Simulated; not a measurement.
A structure of (CsPbCl3)4/(CsSnBr3)4 cubic perovskite (001) superlattice on CsPbCl3 (CsPbCl3 and CsSnBr3 held in this type, which need not be the stable form; untilted, as the cell's symmetry holds it, where a distortion can lie lower) off equilibrium:

```
CELL_PARAMETERS angstrom
      5.73320     0.00000     0.00000
      0.00000     5.73320     0.00000
      0.00000     0.00000    46.95424
ATOMIC_POSITIONS crystal
  Cs 0.00000 0.00000 0.00000
  Cl 0.50000 0.50000 0.00000
  Pb 0.50000 0.50000 0.06105
  Cl 0.50000 0.00000 0.06105
  Cl 0.00000 0.50000 0.06105
  Cs 0.00000 0.00000 0.12210
  Cl 0.50000 0.50000 0.12210
  Pb 0.50000 0.50000 0.18315
  Cl 0.50000 0.00000 0.18315
  Cl 0.00000 0.50000 0.18315
  Cs 0.00000 0.00000 0.24420
  Cl 0.50000 0.50000 0.24420
  Pb 0.50000 0.50000 0.30525
  Cl 0.50000 0.00000 0.30525
  Cl 0.00000 0.50000 0.30525
  Cs 0.00000 0.00000 0.36631
  Cl 0.50000 0.50000 0.36631
  Pb 0.50000 0.50000 0.42736
  Cl 0.50000 0.00000 0.42736
  Cl 0.00000 0.50000 0.42736
  Cs 0.00000 0.00000 0.48986
  Br 0.50000 0.50000 0.48986
  Sn 0.50000 0.50000 0.55381
  Br 0.50000 0.00000 0.55381
  Br 0.00000 0.50000 0.55381
  Cs 0.00000 0.00000 0.61775
  Br 0.50000 0.50000 0.61775
  Sn 0.50000 0.50000 0.68170
  Br 0.50000 0.00000 0.68170
  Br 0.00000 0.50000 0.68170
  Cs 0.00000 0.00000 0.74565
  Br 0.50000 0.50000 0.74565
  Sn 0.50000 0.50000 0.80960
  Br 0.50000 0.00000 0.80960
  Br 0.00000 0.50000 0.80960
  Cs 0.00000 0.00000 0.87355
  Br 0.50000 0.50000 0.87355
  Sn 0.50000 0.50000 0.93750
  Br 0.50000 0.00000 0.93750
  Br 0.00000 0.50000 0.93750
```

Level of theory: PBE (plane waves to 420 eV, PAW). No spin–orbit coupling. Its k-point mesh 6×6×1, Fermi–Dirac width 0.01 eV.

### Question
What forces act on the atoms (eV/Å, in the order given), and what is the pressure?

### Answer
```csv
atom,Fx,Fy,Fz
Cs1,0.000,0.000,0.074
Cl2,0.000,0.000,-0.291
Pb3,0.000,0.000,-0.025
Cl4,0.000,0.000,0.000
Cl5,0.000,0.000,0.000
Cs6,0.000,0.000,0.000
Cl7,0.000,0.000,0.002
Pb8,0.000,0.000,0.000
Cl9,0.000,0.000,0.000
Cl10,0.000,0.000,0.000
Cs11,0.000,0.000,0.000
Cl12,0.000,0.000,0.000
Pb13,0.000,0.000,0.002
Cl14,0.000,0.000,0.000
Cl15,0.000,0.000,0.000
Cs16,0.000,0.000,0.001
Cl17,0.000,0.000,-0.010
Pb18,0.000,0.000,-0.233
Cl19,0.000,0.000,0.001
Cl20,0.000,0.000,0.001
Cs21,0.000,0.000,-0.066
Br22,0.000,0.000,0.355
Sn23,0.000,0.000,0.036
Br24,0.000,0.000,-0.005
Br25,0.000,0.000,-0.005
Cs26,0.000,0.000,0.000
Br27,0.000,0.000,-0.002
Sn28,0.000,0.000,0.002
Br29,0.000,0.000,0.000
Br30,0.000,0.000,0.000
Cs31,0.000,0.000,0.000
Br32,0.000,0.000,0.001
Sn33,0.000,0.000,-0.006
Br34,0.000,0.000,0.001
Br35,0.000,0.000,0.001
Cs36,0.000,0.000,-0.001
Br37,0.000,0.000,0.010
Sn38,0.000,0.000,0.143
Br39,0.000,0.000,0.007
Br40,0.000,0.000,0.007
```

Pressure: 0.48 GPa.
